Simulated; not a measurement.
## What tensor shear ε_xz = −2.17 % does to WS2

Base system: WS₂ in the 2H-MoS2 type structure (space group P6_3/mmc, No. 194; a = 3.1541 Å, c = 12.1373 Å; layered, stacked along the Cartesian z axis). Axes: x lies along a and z along c of the hexagonal cell.

The change: tensor shear ε_xz = −2.17 % (engineering shear γ = -0.0434), atoms relaxed at fixed cell.

Calculations: unnamed code, PBE-D3(BJ), PAW, cutoff 420 eV, without spin-orbit coupling. Γ-centred 12×12×3 mesh, Fermi–Dirac width 0.05 eV.

```tsv
quantity	base	changed	shift
volume per atom	17.43 Å³	17.42 Å³	-0.01 Å³
space group	P6_3/mmc (No. 194)	C2/c (No. 15)	–
shortest interatomic distance	2.407 Å	2.405 Å	-0.0026 Å
energy relative to the base (free energy F)	0 meV/atom	+2.1 meV/atom	+2.1 meV/atom
pressure (mean of the normal stresses, compression positive)	0.00 GPa	0.16 GPa	+0.16 GPa
band gap	0.88 eV	0.88 eV	0.00 eV
gap character	–	indirect, Γ → k = (0.167, 0.167, 0) in the run's primitive reciprocal basis	–
smallest direct gap	1.83 eV	1.83 eV	0.00 eV
electron mass	–	0.45 mₑ along z, 0.55 mₑ across (off the special points)	–
hole mass	0.89 mₑ along c, 0.55 mₑ across (at Γ)	0.89 mₑ along z, 0.55 mₑ across (at Γ)	–
valence-band top at Γ (three highest levels, from the VBM)	0.00, -1.30, -1.42 eV	0.00, -1.32, -1.42 eV	–
largest internal atomic displacement	–	0.071 Å	–
stress (xx, yy, zz, yz, xz, xy; compression positive)	–	(0.02, 0.13, 0.32, 0.00, 0.83, 0.00) GPa	–
```

Final structure:

```
CELL_PARAMETERS angstrom
      3.15408     0.00000    -0.06844
     -1.57704     2.73152     0.03422
     -0.26338     0.00000    12.13731
ATOMIC_POSITIONS crystal
  W  0.32835 0.65670 0.25000
  W  0.67165 0.34330 0.75000
  S  0.31773 0.67670 0.62026
  S  0.64103 0.32330 0.12026
  S  0.68227 0.32330 0.37974
  S  0.35897 0.67670 0.87974
```

Spin-orbit coupling, missing from the scalar runs, can matter with W. The cells carry an imposed strain or load. Masses are band curvatures over ±0.01 Å⁻¹ around the edge. No phonon test of stability was made. Labels are those of the standard path for the cell's own space group.
